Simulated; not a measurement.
Cell and atoms of amorphous Si₁₆O₂₄C₁₂H₃₂: The frame is taken from the quench, at a set temperature of 300 K (mean kinetic temperature of the stretch 366 K), run with the CHGNet potential and a short-range wall. O atoms were pushed apart under 1.9 Å during the dynamics, to hinder bonds among them. The volume is set by the preparation, not predicted. It is a model cell: composition and starting density were chosen by hand, and all elements were melted together. Levels lie close to the Fermi energy in this frame, and no moments were tried. The stretch lasted under a few ps.

```
C3H8O6Si4
1.0
   10.74911     0.00000     0.00000
    0.00000    10.74911     0.00000
    0.00000     0.00000    10.74911
Si O C H
16 24 12 32
Cartesian
  0.17477   0.70133   4.56568
  3.00287   1.52220   3.45555
  2.62279   6.81060   4.49776
  8.27886   5.77707   0.12816
  3.34273   1.30352   0.33580
  7.96836   7.81321   8.65982
  8.99590   3.71930  10.21853
  0.32464   8.45089   5.35921
  3.76646   1.67199   7.69852
 10.55696   6.01914   7.06660
  0.57609   7.44991   1.93903
  8.30521   7.50255   2.22122
  2.72458   6.21126   0.26809
  1.10407   4.44061   9.32544
  4.30597   3.20334   5.82995
  9.63379  10.11911   1.68885
  6.66567   8.67465   8.97216
  3.95364   0.38470   4.11791
  0.21231  10.11457   5.40522
  7.13974   3.00573   3.19912
  1.49211   7.27450   0.55082
  8.92700   5.80880   7.11796
  3.35222   2.87600   4.46952
  6.28453   2.63070   9.09370
  0.18634   9.07864   2.12080
  2.40739   2.16676  10.05261
 10.65799   3.88593  10.18782
  7.97060  10.18485   6.60691
  2.89913   5.70059   5.73116
  1.93554   8.18154   5.09124
  9.78239   8.22941   4.41668
  2.38096   4.81547  10.25144
  2.60476  10.56348   0.47052
  1.57074   3.33625   8.07655
  3.20757   1.85001   1.91618
  3.28938   5.84392   1.74254
  0.53392   5.65696   8.43006
 10.15071   0.30822   0.42873
  9.85040   0.62208   3.10358
 10.67031   7.63465   6.73953
  1.51883   6.52517   3.17641
  5.79925   1.86415   9.89073
  2.33063   5.54857   2.65589
  5.12893   0.98159  10.58724
  2.09123   2.08711   8.62741
  7.95929   9.32955   1.75312
  6.10061   2.95726   5.47263
  3.98045   5.04105   6.31145
  8.99052   7.11448   3.94744
  7.82713   6.49870   7.38961
  7.25132   6.08146   1.57926
  6.65458   2.93694   4.28458
  6.93903   6.19325   6.84378
  7.43545   9.36668   0.80105
  7.16295  10.64060   6.30554
  3.77691   5.12652   7.37472
  9.79811   1.08865   7.80956
  1.29443   1.30308   8.50562
  3.13697   0.48275   6.89554
 10.65310  10.50440  10.59964
  6.91483   5.20003   2.12698
  7.77969   6.77254   9.86853
  6.78938   2.87791   6.34493
  8.58060   0.12609   6.99150
  9.24390   8.37821   9.12815
 10.37633   1.66463   5.54360
  6.48681   9.53857   8.57098
  8.17760   6.94909   4.67316
  7.32643   9.86090   2.48409
  1.46168   1.19335   3.78272
  2.46798   4.57331   3.06187
  2.58430   9.91435  10.48739
  0.16221   5.18944   5.97448
  9.84695   7.02479   1.28606
  5.58845   0.18014   0.42028
  4.08764  10.31713   3.58225
  9.88322   1.86857   7.72347
  3.86384   7.16023   3.85502
  9.00538   1.08725   3.37679
  9.55633   6.13051   3.87700
  4.88120   5.56260   6.09099
  6.33548   6.58379   1.23025
  3.80760   6.91237  10.28116
  8.95643   3.01294   0.82925
```

The numbers are results of PBE, scalar-relativistic without spin-orbit coupling (plane waves to 420 eV, PAW), not measurements. Sampling: the zone centre alone; Fermi-Dirac width 0.02 eV; no spin polarisation. One k-point is coarse where levels lie close to the Fermi energy, as here: forces can move by some tenths of an eV/Å on a denser mesh.

### Question
What static pressure (without the ions' kinetic part) does the frame have on this sampling and cutoff?

### Answer
1.64 GPa

### Question
Which atoms bear the largest forces, and how large is the r.m.s. force component?

### Answer
Si2 (3.68 eV/Å along [0.39, 0.69, 0.61]), C42 (3.35 eV/Å along [0.31, 0.60, -0.74]), O24 (3.14 eV/Å along [-0.26, -0.60, 0.76]), Si6 (3.10 eV/Å along [-0.03, -0.46, -0.89]), Si16 (3.07 eV/Å along [0.95, -0.07, 0.29]), C50 (2.87 eV/Å along [-0.12, 0.90, 0.42]), Si14 (2.81 eV/Å along [0.17, -0.68, -0.71]), O34 (2.66 eV/Å along [-0.02, 0.04, 1.00]). The r.m.s. component is 0.90 eV/Å.
